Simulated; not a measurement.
A structure of PtSe2 on PtSe2 on PtSe2 on PtSe2 (PtSe2 octahedral (1T); facing atoms over hollows or bridges) off equilibrium:

```
CELL_PARAMETERS angstrom
      3.70673     0.00000     0.00000
     -1.85337     3.21013     0.00000
      0.00000     0.00000    37.78000
ATOMIC_POSITIONS crystal
  Se 0.66667 0.33333 0.23822
  Pt 0.00000 0.00000 0.27290
  Se 0.33333 0.66667 0.30757
  Se 0.66667 0.33333 0.38962
  Pt 0.33333 0.66667 0.42430
  Se 0.00000 0.00000 0.45897
  Se 0.66667 0.33333 0.54103
  Pt 0.00000 0.00000 0.57570
  Se 0.33333 0.66667 0.61038
  Se 0.66667 0.33333 0.69243
  Pt 0.33333 0.66667 0.72710
  Se 0.00000 0.00000 0.76178
```

Level of theory: PBE+D3(BJ) (plane waves to 420 eV, PAW). Spin–orbit coupling is left out. Its k-point mesh 9×9×1, Fermi–Dirac width 0.01 eV. A dipole correction is on.

What forces act on the atoms (eV/Å, in the order given)?


```csv
atom,Fx,Fy,Fz
Se1,0.000,0.000,-0.187
Pt2,0.000,0.000,0.125
Se3,0.000,0.000,0.219
Se4,0.000,0.000,-0.258
Pt5,0.000,0.000,0.040
Se6,0.000,0.000,0.223
Se7,0.000,0.000,-0.259
Pt8,0.000,0.000,0.033
Se9,0.000,0.000,0.222
Se10,0.000,0.000,-0.248
Pt11,0.000,0.000,-0.088
Se12,0.000,0.000,0.180
```
